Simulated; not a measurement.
We look at the surface energy of the Ir(111) slab, the mean of its two faces. Reaction: 12 Ir (fcc) → cell A.

A: a slab of Ir (fcc, Fm-3m) cut along (111), 12 atoms, hexagonal cell of 2.74 Å (6.5 Å²), symmetry P-3m1 within 0.02 Å, 24.5 Å thick under 16 Å of vacuum, in-plane vectors held at the crystal's; planes from bottom to top: Ir × 12; all atoms within 0.5 Å of the crystal's sites, in a cell too small to show a reconstruction; spin state with PBE: run without spin.

Method: PAW, neutral cells at 0 K with nuclei at rest, on structures from PBE. The program runs with its PAW set soft_1. Other levels take these structures. The lattices are those relaxed with PBE, so at other levels the solids can be strained, which adds to the spread. A dispersion term was computed beside PBE (D3(BJ)) and r2SCAN (D4) only, and is taken off here. The runs are scalar-relativistic, without spin-orbit coupling.

Measured surface energy, not of this face alone: 3.00 J/m² (average face, approximate extrapolation to 0 K; as tabulated in arXiv:mtrl-th/9602003). It is no value for one ideal face, so it sets the scale and ranks no level.

Problem. What do the levels (PBE, LDA, PBEsol, RPBE, r2SCAN) give beside the measured value?

Solution. 
| Functional | computed (J/m²) | computed less measured |
|---|---|---|
| PBE | 2.30 | -0.70 |
| LDA | 2.88 | -0.12 |
| PBEsol | 2.72 | -0.28 |
| RPBE | 2.07 | -0.93 |
| r2SCAN | 2.56 | -0.44 |

The levels shown span 0.81 J/m², from RPBE (2.07) to LDA (2.88).
